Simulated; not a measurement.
Substrate model: rutile SnO2(110), 1x3 cell, 3 trilayers, lowest trilayer fixed; cell 6.8 x 9.7 Å; about 9 Å thick over the host's atoms, 18 atoms held. Calculation: PBE-D3(BJ) (plane waves to 420 eV, PAW). k mesh 2 x 2 x 1. The slab states were run without spin polarisation. No spin-orbit coupling. A thicker slab, a larger cell or a denser mesh can move such energies by a tenth of an eV or more. No zero-point or entropy terms are included. Each state was relaxed from one prepared geometry.

One B2H6 a cell is brought to rutile SnO2(110). Relaxed result near the molecule:

```
atom    x (Å)   y (Å)   z (Å)
------  -----  ------  ------
O(0)    6.703   0.027  10.445
Sn(1)   3.424   0.000   9.065
Sn(2)   6.815   1.615   9.196
O(3)    2.162   1.615   9.336
O(4)    4.693   1.615   9.087
O(18)   6.707   3.203  10.444
Sn(19)  3.423   3.230   9.065
O(21)   2.153   4.839   9.368
O(22)   4.669   4.863   9.234
O(39)   2.153  -1.609   9.370
O(40)   4.670  -1.634   9.230
B(a0)   4.238   2.467  12.233
B(a1)   4.233   0.742  12.228
H(a2)   5.107   1.603  11.739
H(a3)   3.382   1.606  12.759
H(a4)   3.644   3.062  11.358
H(a5)   4.750   3.102  13.099
H(a6)   3.633   0.156  11.351
H(a7)   4.739   0.097  13.090
```

Question: What is the adsorption energy against the free B2H6 and the slab before, and how much of it is dispersion?

Answer: -0.73 eV (negative: bound); the D3 term gives -0.43 eV of it. Its closest contacts to the rest of the cell: H(a6)...Sn(1) 2.30 Å, H(a4)...Sn(19) 2.31 Å, H(a2)...O(0) 2.59 Å.
